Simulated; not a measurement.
Starting structure for the (0001) surface of wurtzite CdS, Cd-terminated, 2x2 with 1 H on 4 top atoms (bottom of the slab: 2 H on 4 bottom sites).

```xyz
35
Lattice="8.3926 0.0000 0.0000 -4.1963 7.2682 0.0000 0.0000 0.0000 30.5000" Properties=species:S:1:pos:R:3 pbc="T T T"
S      2.0982     1.2114     9.5115
S      6.2945     1.2114     9.5115
S      0.0000     4.8455     9.5115
S      4.1963     4.8455     9.5115
Cd     0.0000     2.4227    10.3551
Cd     4.1963     2.4227    10.3551
Cd    -2.0982     6.0569    10.3551
Cd     2.0982     6.0569    10.3551
S      0.0000     2.4227    12.9260
S      4.1963     2.4227    12.9260
S     -2.0982     6.0569    12.9260
S      2.0982     6.0569    12.9260
Cd     2.0982     1.2114    13.7695
Cd     6.2945     1.2114    13.7695
Cd     0.0000     4.8455    13.7695
Cd     4.1963     4.8455    13.7695
S      2.0982     1.2114    16.3405
S      6.2945     1.2114    16.3405
S      0.0000     4.8455    16.3405
S      4.1963     4.8455    16.3405
Cd     0.0000     2.4227    17.1840
Cd     4.1963     2.4227    17.1840
Cd    -2.0982     6.0569    17.1840
Cd     2.0982     6.0569    17.1840
S      0.0000     2.4227    19.7549
S      4.1963     2.4227    19.7549
S     -2.0982     6.0569    19.7549
S      2.0982     6.0569    19.7549
Cd     2.0982     1.2114    20.5985
Cd     6.2945     1.2114    20.5985
Cd     0.0000     4.8455    20.5985
Cd     4.1963     4.8455    20.5985
H      2.0982     1.2114     8.0915
H      4.1963     4.8455     8.0915
H      2.0982     1.2114    22.4085
```

Computed with PBE (plane waves to 420 eV, PAW).

Model: 35-atom slab, 14.3 Å thick at the start with caps and adatoms, 3x3x1 mesh, Fermi-Dirac 0.025 eV, dipole correction, 8 atoms held, the rest relaxed; start symmetry kept, larger cells not searched; spin-polarised, no spin-orbit, no U. Held atoms (counted from 1): 9, 10, 11, 12, 13, 14, 15, 16.

Question: Which atoms move most when this structure relaxes, how far, and what energy is gained?

Answer: the energy falls by 1.33 eV. The run ends with a moment of 0.0 μB a cell, a value that depends on the mesh. It is one candidate, not shown to be the stable structure of the face. Moves over a fifth of the largest (Å, atoms counted from 1):

```
atom     Δx     Δy     Δz
----  -----  -----  -----
Cd29   0.00   0.00   0.64
H35    0.00   0.00   0.54
Cd30   0.00   0.09  -0.52
Cd31  -0.07  -0.04  -0.52
Cd32   0.07  -0.04  -0.51
H33    0.03  -0.02   0.31
H34    0.03  -0.02   0.30
Cd5   -0.22   0.12  -0.02
Cd8   -0.22   0.12  -0.03
S1    -0.02   0.01   0.24
S4    -0.02   0.01   0.24
Cd6    0.20  -0.12   0.00
Cd7    0.20  -0.12   0.00
S2     0.03  -0.02  -0.22
S3     0.03  -0.02  -0.22
S25    0.14  -0.08   0.07
S26   -0.14  -0.08   0.07
S27    0.00   0.16   0.07
```

Path of the relaxation:

| step | E − E_final (eV) |
|---|---|
| 1 | 1.330 |
| 2 | 0.462 |
| 3 | 0.162 |
| 4 | 0.027 |
| 5 | 0.003 |
| 6 | 0.001 |
| 7 | 0.000 |
